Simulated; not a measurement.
The reference is RbBr in the rock salt structure (space group Fm-3m, No. 225).

```yaml
crystal:
  lattice:
    - [0.00000, 3.50886, 3.50886]
    - [3.50886, 0.00000, 3.50886]
    - [3.50886, 3.50886, 0.00000]
  atoms:
    - { symbol: Rb, position: [0.00000, 0.00000, 0.00000] }
    - { symbol: Br, position: [0.50000, 0.50000, 0.50000] }
```

Cartesian axes are those of the cell as printed.

Method: PBE (PAW; 420 eV plane waves; no spin-orbit coupling).

The change: the cell is scaled by 0.9850 in all directions; the atoms relax in the strained cell.

### Question
Predict the stress tensor and what it implies for the stiffness.

### Answer
Stress of the strained cell less that of the base (GPa, compression positive):
```
   0.60    0.00    0.00
   0.00    0.60    0.00
   0.00    0.00    0.60
```

Then B = −ΔP/(ΔV/V₀) with ΔV/V₀ = -0.0443 gives secant stiffness values (nonlinear terms included at this strain): B ≈ 14 GPa.

No phonon test of stability was made.
